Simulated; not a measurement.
This concerns the surface energy of the Ir(111) slab, the mean of its two faces. Reaction: 5 Ir (fcc) → cell A.

A: a slab of Ir (fcc, Fm-3m) cut along (111), 5 atoms, hexagonal cell of 2.74 Å (6.5 Å²), symmetry P-3m1 within 0.02 Å, 8.8 Å thick under 16 Å of vacuum, in-plane vectors held at the crystal's; planes from bottom to top: Ir × 5; all atoms within 0.5 Å of the crystal's sites, in a cell too small to show a reconstruction; spin state with PBE: run without spin.

Method: PAW, neutral cells at 0 K with nuclei at rest, on structures from PBE. The program runs with its PAW set soft_1. Other levels take these structures. The lattices are those relaxed with PBE, so at other levels the solids can be strained, which adds to the spread. A dispersion term was computed beside PBE (D3(BJ)) and r2SCAN (D4) only, and is taken off here, so no level shown includes one. The runs are scalar-relativistic, without spin-orbit coupling.

Measured surface energy, not of this face alone: 3.00 J/m² (average face, approximate extrapolation to 0 K; as tabulated in arXiv:mtrl-th/9602003). It is no value for one ideal face, so it sets the scale and ranks no level.

Task: What do the levels (PBE, LDA, PBEsol, RPBE, r2SCAN) give beside the measured value?

Result: 
```
Functional  computed (J/m²)  computed less measured
----------  ---------------  ----------------------
PBE                    2.30                   -0.70
LDA                    2.89                   -0.11
PBEsol                 2.73                   -0.27
RPBE                   2.07                   -0.93
r2SCAN                 2.56                   -0.44
```

The levels shown span 0.82 J/m², from RPBE (2.07) to LDA (2.89).
